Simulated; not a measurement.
Density of states of BeSe (F-43m) below the valence band maximum, r2SCAN with spin-orbit coupling, rigid bands; cell volume 34.4 Å³.

```
energy from edge (eV)  10⁻³ states/eV/cell
---------------------  -------------------
0.006                                 14.8
0.031                                 37.7
0.056                                 54.3
0.081                                 70.3
0.106                                 86.7
0.131                                  104
0.156                                  121
0.181                                  140
0.206                                  158
0.231                                  177
0.256                                  196
0.281                                  214
0.319                                  242
0.344                                  260
0.369                                  279
0.394                                  298
0.419                                  316
0.444                                  340
0.469                                  363
0.494                                  383
0.519                                  403
0.544                                  422
0.569                                  442
0.594                                  461
```

### Question
What effective density of states at 300 K does this give (∫ g(E) exp(−E/k_BT) dE, both spins, divided by the cell's size)?

### Answer
2.3e19 cm⁻³, a density-of-states mass of 0.96 mₑ, valleys and band degeneracy included.

Geometry: cell and atoms relaxed with r2SCAN.
